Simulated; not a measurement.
```
CELL_PARAMETERS angstrom
      4.05029     0.00000     0.00000
      0.00000     6.67414     0.00000
      0.00000     0.00000    35.06067
ATOMIC_POSITIONS crystal
  Ga 0.00000 0.00064 0.00004
  As 0.00000 0.37497 0.99993
  Ga 0.50000 0.50044 0.03343
  As 0.50000 0.87487 0.03341
  Ga 0.50000 0.00115 0.10006
  As 0.50000 0.37523 0.10011
  Ga 0.00000 0.50117 0.13343
  As 0.00000 0.87529 0.13341
  Ga 0.00000 0.00119 0.20010
  As 0.00000 0.37533 0.20013
  Ga 0.50000 0.50119 0.23348
  As 0.50000 0.87532 0.23345
  Ga 0.50000 0.00118 0.30014
  As 0.50000 0.37531 0.30017
  Ga 0.00000 0.50117 0.33352
  As 0.00000 0.87530 0.33349
  Ga 0.00000 0.00116 0.40018
  As 0.00000 0.37530 0.40021
  Ga 0.50000 0.50116 0.43356
  As 0.50000 0.87530 0.43353
  Ga 0.50000 0.00117 0.50022
  As 0.50000 0.37530 0.50026
  Ga 0.00000 0.50118 0.53360
  As 0.00000 0.87531 0.53357
  Ga 0.00000 0.00119 0.60026
  As 0.00000 0.37532 0.60030
  Ga 0.50000 0.50119 0.63364
  As 0.50000 0.87533 0.63362
  Ga 0.50000 0.00117 0.70031
  As 0.50000 0.37529 0.70033
  Ga 0.00000 0.50115 0.73368
  As 0.00000 0.87523 0.73363
  Ga 0.00000 0.00044 0.80031
  As 0.00000 0.37487 0.80033
  Ga 0.50000 0.50064 0.83370
  As 0.50000 0.87497 0.83381
  Al 0.50000 0.00031 0.90036
  As 0.50000 0.37348 0.90051
  Al 0.00000 0.50031 0.93338
  As 0.00000 0.87348 0.93323
```

All values below come from PBE (plane waves to 420 eV, PAW). Scalar-relativistic, without spin–orbit coupling; PBE gaps are too small against experiment. Its k-point mesh 8×5×1, Fermi–Dirac width 0.01 eV.

**Question.** This cell holds two materials in layers. Name them, and give its gap.

**Answer.** A (10-10) superlattice of 9 layers of GaAs and 1 of AlAs (both in the wurtzite type), in-plane lattice that of GaAs; the cell holds Ga18As20Al2 (GaAs and AlAs held in this type, which need not be the stable form).
- strain of bulk AlAs held on this lattice, in plane and along the normal: +0.20 and +0.47 %, then -0.18 %
- PBE gap of the superlattice over the mesh and listed points off it: 0.29 eV
